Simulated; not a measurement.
Relaxation of the atoms of the (001) slab of GaSiNi6 (cut from a parent of space group no. 123; 16 atoms in the cell) at several settings

```xyz
16
Lattice="3.5031 0.0000 0.0000 0.0000 3.5031 0.0000 0.0000 0.0000 22.1769" Properties=species:S:1:pos:R:3 pbc="T T T"
Ga     0.0000     0.0000    10.1851
Ga     0.0000     0.0000    17.1769
Si     0.0000     0.0000     6.6891
Si     0.0000     0.0000    13.6810
Ni     1.7515     1.7515    10.1851
Ni     1.7515     1.7515     6.6891
Ni     1.7515     0.0000     5.0000
Ni     1.7515     0.0000     8.3782
Ni     0.0000     1.7515     5.0000
Ni     0.0000     1.7515     8.3782
Ni     1.7515     1.7515    17.1769
Ni     1.7515     1.7515    13.6810
Ni     1.7515     0.0000    11.9919
Ni     1.7515     0.0000    15.3701
Ni     0.0000     1.7515    11.9919
Ni     0.0000     1.7515    15.3701
```

Base: the program with PBEsol, default PAW files made with PBE. Its settings: basis.ecutwfc = 420 eV; kpoints.mp_grid.grid = 5 5 1; hamiltonian.xc = pbesol; hamiltonian.pseudopotentials = {kind: paw} (the program's default PAW files); scf.occupations.method = fermi_dirac; scf.occupations.width = 0.1 eV.

Each line gives the change from the base single point and the result:

- atoms moved at random; scf.convergence.dr2_threshold: default (1e-07 eV) → 0.001 eV; relax: default → atoms; relax.f_tol: default → 0.03 eV/Å: pressure averaged over the cell with its vacuum -1.21 GPa; largest force (vector length) 0.012 eV/Å; relaxation steps 5; free energy against the base single point -4.1 meV/atom.
- atoms moved at random; relax: default → atoms; relax.f_tol: default → 0.03 eV/Å: pressure averaged over the cell with its vacuum -1.28 GPa; largest force (vector length) 0.018 eV/Å; relaxation steps 5; free energy against the base single point -4.1 meV/atom.
- relax: default → atoms: pressure averaged over the cell with its vacuum -1.21 GPa; relaxation steps 5; free energy against the base single point -4.1 meV/atom.

The starting cell comes from a database of computed structures (which also holds hypothetical and non-ambient phases and stackings), without a prior relaxation at this level. The slab is cut from that crystal, and its faces are unrelaxed in the base single point only; the listed runs relax all atoms in the fixed cell. Spin polarisation is off. The two faces of this cut differ, and no dipole correction was used. Without a gap this mesh is coarse (it stands for a supercell whose shortest in-plane vector is 18 Å).

Keys are those of the program.
